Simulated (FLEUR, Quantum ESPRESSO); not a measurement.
# One structure in several programs: TmRh₃ (Pm-3m, 4 atoms in the cell)

Self-consistent single point.

```yaml
crystal:
  lattice:
    - [3.98248, 0.00000, 0.00000]
    - [0.00000, 3.98248, 0.00000]
    - [0.00000, 0.00000, 3.98248]
  atoms:
    - { symbol: Tm, position: [0.00000, 0.00000, 0.00000], spin: 2.0 }
    - { symbol: Rh, position: [0.00000, 0.50000, 0.50000] }
    - { symbol: Rh, position: [0.50000, 0.00000, 0.50000] }
    - { symbol: Rh, position: [0.50000, 0.50000, 0.00000] }
```
(The spins are starting values, not results.)

All programs got the same cell, k-point mesh and kind of occupations, but FLEUR started from 1.0 μB on Tm instead of 2.0 μB (in FLEUR's words: jspins = 2; fermiSmearingEnergy = 0.00734986 Htr; mesh (inpgen div1-3) = 7 7 7); potentials, basis and cutoffs are each program's usual ones.

```tsv
code	model	size of the net moment (μB/atom)	cutoff
FLEUR	PBEsol, all-electron FLAPW (FLEUR), scalar-relativistic valence	0.53	Kmax 4.1 1/bohr
Quantum ESPRESSO	PBEsol, SSSP 1.1.2 efficiency (PBE) pseudopotentials	0.56	60 Ry
```

The spread over the programs that give each value: size of the net moment within 0.03 μB/atom.

The starting cell comes from a database of computed structures (which also holds hypothetical and non-ambient phases and stackings), without a prior relaxation at this level. On FLEUR's run: Spin-orbit coupling is off. With one magnetic atom in the cell only a parallel order is possible. With U or open f shells several self-consistent states can exist. The f electrons are in the valence without U or exact exchange, which can misplace them near the Fermi level. Spin-orbit terms, which matter for f shells, are left out. Values depend on the basis (sphere radii, cutoffs, local orbitals), which need not be converged.

### Question
Why do the programs differ, and what cannot be compared?

### Answer
Differences of this kind can come from the potentials, where these differ, and from what each basis and cutoff leave unconverged. The valence holds different numbers of electrons (FLEUR 68, Quantum ESPRESSO 74). The zero of total energies and Fermi levels follows the potentials and each program's conventions, so they are not compared here. FLEUR treats all electrons, but the usual bases taken here (sphere radii, linearisation, local orbitals, empty states) were not tested for convergence, so the values are no reference for the others. Site moments depend on each program's spheres or projections; the total moment of the cell does not.

Left out of this page: unnamed code (with a known weakness of the program); Elk (stopped by limits of time or memory).
